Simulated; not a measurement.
## Antifluorite Na2O: how far can PBE be trusted?

Programs: an electronic-structure code.

### Question
For which of these properties of antifluorite Na2O does PBE miss the measurement, in which direction and by how much: lattice constant a, cohesive energy?

### Answer
PBE is well off the measurement for the lattice constant a (+0.74 %). It does well for the cohesive energy (-0.09 eV/atom).

```tsv
property	PBE	LDA	PBEsol	HSE06	PBE0	reference	PBE less reference
lattice parameter a (Å)	5.591	5.405	5.522	5.508	5.508	5.55*	+0.74 %
bulk modulus (GPa)	45.4	57.1	48.5	51.7	51.8	–	–
cohesive energy (eV/atom)	2.96	3.51	3.12	2.81	2.81	3.05 ± 0.03	-0.09 eV/atom
band gap (eV), at the measured cell	1.98	1.89	1.92	3.37	4.07	–	–
```

Where no measured value is used, PBE differs from HSE06 by -12.2 % in the bulk modulus; from HSE06 by -1.39 eV in the band gap.

A star marks values at room or unstated temperature without corrections; heat and zero-point motion as a rule enlarge cells and lower moduli and gaps.

Called good within 0.10 eV/atom for the cohesive energy (and 5 % of it).

Called well off beyond 0.50 eV/atom for the cohesive energy (bounds picked here from the quality of each reference); against an uncorrected reference the lattice constant a is called beyond 0.5 % where a correction would as a rule widen the miss, else beyond 3 %.

Free atoms are spin-polarised, in the lowest state found; at levels without +SOC their spin–orbit coupling is left out.

Differences are worked out from the printed values.

The references are measured values: lattice constant a room temperature, cohesive energy derived from tabulated measurements.

Unless a row names a cell, each level is at its own relaxed cell.

Density-functional gaps are differences of (generalised) Kohn–Sham levels.

The program's density-functional and Hartree–Fock values are scalar-relativistic unless marked +SOC, with PAW data made under PBE.

References as tabulated in Shukla et al. (1998), arXiv:cond-mat/9803380. Worked out here from the CRC Handbook's enthalpies at 298 K, with a Debye model for the thermal and zero-point parts: Na2O.
